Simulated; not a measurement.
The parent structure is ZrC in the rock salt structure (space group Fm-3m, No. 225; a = 4.709 Å; relaxed with 0.1 eV smearing). Axes: x, y, z lie along the cube axes.

All numbers come from PBE/PAW, spin-orbit coupling left out.

Strains are applied to the cell and any free atomic positions relax.

One change was made to it. Results:

```tsv
quantity	base	after
energy relative to the base (free energy F)	0 meV/atom	+0.5 meV/atom
shortest interatomic distance	2.354 Å	2.343 Å
```

Name the change that was made.
A) uniaxial strain ε_zz = −1.50 %
B) uniaxial strain ε_zz = −0.50 %
C) uniaxial strain ε_zz = −2.50 %
D) uniaxial strain ε_zz = −3.00 %
E) uniaxial strain ε_zz = +2.00 %

B, uniaxial strain ε_zz = −0.50 %. For comparison, the energy relative to the base in the other runs: uniaxial strain ε_zz = +2.00 % gives +7.0 meV/atom; uniaxial strain ε_zz = −2.50 % gives +13 meV/atom; uniaxial strain ε_zz = −3.00 % gives +19 meV/atom; uniaxial strain ε_zz = −1.50 % gives +4.5 meV/atom.

Whether these cells are dynamically stable was not tested. All final runs are without spin polarisation.
